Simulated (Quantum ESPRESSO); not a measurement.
Worked example: self-consistent single point of SiO2 (R-3m, 36 atoms in the cell) in Quantum ESPRESSO

Computed with LDA (PZ), GBRV 1.5 ultrasoft (LDA) pseudopotentials (plane waves; Quantum ESPRESSO).

The input file:

```fortran
&control
  calculation = 'scf',
  outdir = './out',
  pseudo_dir = './',
  verbosity = 'high',
  tprnfor = .true.,
  tstress = .true.,
/
&system
  ibrav = 0,
  nat = 36,
  ntyp = 2,
  ecutwfc = 40,
  ecutrho = 200,
  occupations = 'fixed',
  nbnd = 100,
/
&electrons
  conv_thr = 1.0d-10,
  mixing_beta = 0.5,
/
ATOMIC_SPECIES
Si    28.0850  si_lda_v1.uspp.F.UPF
O     15.9990  o_lda_v1.2.uspp.F.UPF
ATOMIC_POSITIONS crystal
Si    0.3329100000    0.1044800000    0.8755000000
Si    0.6670900000    0.8955200000    0.1245000000
Si    0.8755000000    0.3329100000    0.1044800000
Si    0.1245000000    0.6670900000    0.8955200000
Si    0.1044800000    0.8755000000    0.3329100000
Si    0.8955200000    0.1245000000    0.6670900000
Si    0.1245000000    0.8955200000    0.6670900000
Si    0.8755000000    0.1044800000    0.3329100000
Si    0.8955200000    0.6670900000    0.1245000000
Si    0.1044800000    0.3329100000    0.8755000000
Si    0.6670900000    0.1245000000    0.8955200000
Si    0.3329100000    0.8755000000    0.1044800000
O     0.2626050000    0.0000000000    0.7373950000
O     0.7373950000    0.0000000000    0.2626050000
O     0.7373950000    0.2626050000    0.0000000000
O     0.2626050000    0.7373950000    0.0000000000
O     0.0000000000    0.7373950000    0.2626050000
O     0.0000000000    0.2626050000    0.7373950000
O     0.6806600000    0.9780350000    0.9780350000
O     0.3193400000    0.0219650000    0.0219650000
O     0.9780350000    0.6806600000    0.9780350000
O     0.0219650000    0.3193400000    0.0219650000
O     0.9780350000    0.9780350000    0.6806600000
O     0.0219650000    0.0219650000    0.3193400000
O     0.2504000000    0.8901800000    0.2504000000
O     0.7496000000    0.1098200000    0.7496000000
O     0.2504000000    0.2504000000    0.8901800000
O     0.7496000000    0.7496000000    0.1098200000
O     0.8901800000    0.2504000000    0.2504000000
O     0.1098200000    0.7496000000    0.7496000000
O     0.5000000000    0.8525600000    0.1474400000
O     0.5000000000    0.1474400000    0.8525600000
O     0.1474400000    0.5000000000    0.8525600000
O     0.8525600000    0.5000000000    0.1474400000
O     0.8525600000    0.1474400000    0.5000000000
O     0.1474400000    0.8525600000    0.5000000000
K_POINTS automatic
2 2 2  0 0 0
CELL_PARAMETERS angstrom
   6.7985001688     3.9251159025     4.9453230000
  -6.7985001688     3.9251159025     4.9453230000
   0.0000000000    -7.8502318051     4.9453230000
```

Output, abridged:

```
     Message from routine setup:
     using ibrav=0 with symmetry is DISCOURAGED, use correct ibrav instead
     G-vector sticks info
     --------------------
     sticks:   dense  smooth     PW     G-vecs:    dense   smooth      PW
     Sum        4881    3907   1087               255223   182581   26647

     bravais-lattice index     =            0
     lattice parameter (alat)  =      17.5330  a.u.
     unit-cell volume          =    5343.2822 (a.u.)^3
     number of atoms/cell      =           36
     number of atomic types    =            2
     number of electrons       =       192.00
     number of Kohn-Sham states=          100
     kinetic-energy cutoff     =      40.0000  Ry
     charge density cutoff     =     200.0000  Ry
     scf convergence threshold =      1.0E-10
     mixing beta               =       0.5000
     number of iterations used =            8  plain     mixing
     Exchange-correlation= SLA  PZ   NOGX NOGC
                           (   1   1   0   0   0   0   0)

     crystal axes: (cart. coord. in units of alat)
               a(1) = (   0.732750   0.423054   0.533013 )
               a(2) = (  -0.732750   0.423054   0.533013 )
               a(3) = (   0.000000  -0.846107   0.533013 )

     reciprocal axes: (cart. coord. in units 2 pi/alat)
               b(1) = (  0.682361  0.393961  0.625376 )
               b(2) = ( -0.682361  0.393961  0.625376 )
               b(3) = (  0.000000 -0.787922  0.625376 )

     ./si_lda_v1.uspp.F.UPF
     Pseudo is Ultrasoft + core correction, Zval =  4.0
     Using radial grid of  899 points,  6 beta functions with:
     Q(r) pseudized with  8 coefficients,  rinner =    0.900   0.900   0.900
                                                       0.900   0.900

     ./o_lda_v1.2.uspp.F.UPF
     Pseudo is Ultrasoft + core correction, Zval =  6.0
     Using radial grid of  737 points,  5 beta functions with:
   [... lines left out ...]
         5        Si     tau(   5) = (  0.1044800  0.8755000  0.3329100  )
         6        Si     tau(   6) = (  0.8955200  0.1245000  0.6670900  )
   [... 25 lines left out ...]
        32        O      tau(  32) = (  0.5000000  0.1474400  0.8525600  )
        33        O      tau(  33) = (  0.1474400  0.5000000  0.8525600  )
        34        O      tau(  34) = (  0.8525600  0.5000000  0.1474400  )
        35        O      tau(  35) = (  0.8525600  0.1474400  0.5000000  )
        36        O      tau(  36) = (  0.1474400  0.8525600  0.5000000  )

     number of k points=     4
                       cart. coord. in units 2pi/alat
        k(    1) = (   0.0000000   0.0000000   0.0000000), wk =   0.2500000
        k(    2) = (   0.0000000   0.3939611  -0.3126880), wk =   0.7500000
        k(    3) = (   0.3411803   0.1969806  -0.6253759), wk =   0.7500000
        k(    4) = (   0.0000000   0.0000000  -0.9380639), wk =   0.2500000

     Dense  grid:   255223 G-vectors     FFT dimensions: (  80,  80,  80)

     Smooth grid:   182581 G-vectors     FFT dimensions: (  72,  72,  72)

     Initial potential from superposition of free atoms

     starting charge     191.9927, renormalised to     192.0000

     negative rho (up, down):  2.232E-05 0.000E+00
     Self-consistent Calculation

     iteration #  1     ecut=    40.00 Ry     beta= 0.50
     Davidson diagonalization with overlap

---- Real-time Memory Report at c_bands before calling an iterative solver
           888 MiB given to the printing process from OS
           471 MiB allocation reported by mallinfo(arena+hblkhd)
------------------
     ethr =  1.00E-02,  avg # of iterations =  2.5

     negative rho (up, down):  5.553E-05 0.000E+00

     total energy              =    -891.36597648 Ry
     estimated scf accuracy    <       9.94861617 Ry

     iteration #  2     ecut=    40.00 Ry     beta= 0.50
     Davidson diagonalization with overlap

---- Real-time Memory Report at c_bands before calling an iterative solver
          1304 MiB given to the printing process from OS
           526 MiB allocation reported by mallinfo(arena+hblkhd)
------------------
     ethr =  5.18E-03,  avg # of iterations =  2.0

     negative rho (up, down):  1.210E-04 0.000E+00

     total energy              =    -894.39598188 Ry
   [... lines left out ...]
     estimated scf accuracy    <       0.11182034 Ry

   [... 8 blocks of this kind left out ...]

     iteration # 12     ecut=    40.00 Ry     beta= 0.50
     Davidson diagonalization with overlap

---- Real-time Memory Report at c_bands before calling an iterative solver
          1345 MiB given to the printing process from OS
           571 MiB allocation reported by mallinfo(arena+hblkhd)
------------------
     ethr =  1.09E-12,  avg # of iterations =  3.0

     negative rho (up, down):  5.047E-04 0.000E+00

     total energy              =    -894.45834366 Ry
     estimated scf accuracy    <          1.6E-09 Ry

     iteration # 13     ecut=    40.00 Ry     beta= 0.50
     Davidson diagonalization with overlap

---- Real-time Memory Report at c_bands before calling an iterative solver
          1345 MiB given to the printing process from OS
           571 MiB allocation reported by mallinfo(arena+hblkhd)
------------------
     ethr =  8.15E-13,  avg # of iterations =  2.0

     negative rho (up, down):  5.047E-04 0.000E+00
     End of self-consistent calculation

          k = 0.0000 0.0000 0.0000 ( 22813 PWs)   bands (ev):

   -21.3316 -20.8286 -20.8286 -20.6702 -20.6702 -20.3590 -20.3575 -20.1379
   -20.1379 -19.9256 -19.9256 -19.2535 -19.1950 -19.1936 -19.1895 -19.1895
   -19.1880 -19.1880 -19.1689 -19.1645 -19.1645 -19.1561 -19.1424 -19.1424
   -11.8489 -10.5839 -10.5839 -10.0929 -10.0929  -9.8892  -9.7645  -9.0256
    -9.0256  -8.7054  -8.7054  -7.8262  -7.7912  -7.7912  -7.6735  -7.6735
    -7.4825  -7.3858  -7.3858  -7.3423  -7.3260  -7.3260  -7.2640  -6.6637
    -5.8510  -5.5465  -5.5465  -5.4547  -5.4547  -5.4437  -5.3403  -5.1265
    -5.1265  -4.7632  -4.5934  -4.5363  -4.5363  -4.3686  -4.3686  -4.1386
    -4.1386  -4.1232  -3.9928  -3.9740  -3.9740  -3.9556  -3.9556  -3.7879
    -3.7363  -3.7363  -3.6750  -3.6750  -3.6556  -3.6369  -3.5048  -3.4956
    -3.4956  -3.4613  -3.4613  -3.3281  -3.2591  -3.2591  -3.1964  -3.0140
    -2.6937  -2.6937  -2.4567  -2.4567  -2.2920  -2.2687  -2.2687  -2.2393
     3.5568   5.6709   5.6709   5.7873

     occupation numbers
     1.0000   1.0000   1.0000   1.0000   1.0000   1.0000   1.0000   1.0000
     1.0000   1.0000   1.0000   1.0000   1.0000   1.0000   1.0000   1.0000
     1.0000   1.0000   1.0000   1.0000   1.0000   1.0000   1.0000   1.0000
     1.0000   1.0000   1.0000   1.0000   1.0000   1.0000   1.0000   1.0000
     1.0000   1.0000   1.0000   1.0000   1.0000   1.0000   1.0000   1.0000
     1.0000   1.0000   1.0000   1.0000   1.0000   1.0000   1.0000   1.0000
     1.0000   1.0000   1.0000   1.0000   1.0000   1.0000   1.0000   1.0000
     1.0000   1.0000   1.0000   1.0000   1.0000   1.0000   1.0000   1.0000
     1.0000   1.0000   1.0000   1.0000   1.0000   1.0000   1.0000   1.0000
     1.0000   1.0000   1.0000   1.0000   1.0000   1.0000   1.0000   1.0000
     1.0000   1.0000   1.0000   1.0000   1.0000   1.0000   1.0000   1.0000
     1.0000   1.0000   1.0000   1.0000   1.0000   1.0000   1.0000   1.0000
     0.0000   0.0000   0.0000   0.0000

          k = 0.0000 0.3940-0.3127 ( 22854 PWs)   bands (ev):

   -21.2439 -21.0770 -20.7419 -20.6698 -20.5303 -20.5156 -20.2315 -20.2309
   [... lines left out ...]
     highest occupied, lowest unoccupied level (ev):    -2.2393    3.5568
!    total energy              =    -894.45834366 Ry
   [... lines left out ...]

     negative rho (up, down):  5.047E-04 0.000E+00

     Forces acting on atoms (cartesian axes, Ry/au):

     atom    1 type  1   force =     0.00106746   -0.00317528   -0.00256548
     atom    2 type  1   force =    -0.00106746    0.00317528    0.00256548
     atom    3 type  1   force =     0.00221614    0.00251209   -0.00256548
     atom    4 type  1   force =    -0.00221614   -0.00251209    0.00256548
     atom    5 type  1   force =    -0.00328360    0.00066319   -0.00256548
     atom    6 type  1   force =     0.00328360   -0.00066319    0.00256548
   [... 25 lines left out ...]
     atom   32 type  2   force =     0.00024140   -0.00041812   -0.00000000
     atom   33 type  2   force =    -0.00024140   -0.00041812   -0.00000000
     atom   34 type  2   force =     0.00024140    0.00041812    0.00000000
     atom   35 type  2   force =     0.00048280    0.00000000    0.00000000
     atom   36 type  2   force =    -0.00048280    0.00000000    0.00000000

     Total force =     0.016133     Total SCF correction =     0.000014

     negative rho (up, down):  5.047E-04 0.000E+00
          total   stress  (Ry/bohr**3)                   (kbar)     P=       -7.46
  -0.00005053  -0.00000000  -0.00000000           -7.43       -0.00       -0.00
  -0.00000000  -0.00005053  -0.00000000           -0.00       -7.43       -0.00
  -0.00000000  -0.00000000  -0.00005101           -0.00       -0.00       -7.50

   JOB DONE.
```

The run converged in 13 iterations.

The starting cell comes from a database of computed structures (which also holds hypothetical and non-ambient phases and stackings), without a prior relaxation at this level.

Cost on one core of a shared machine: roughly 5 min.
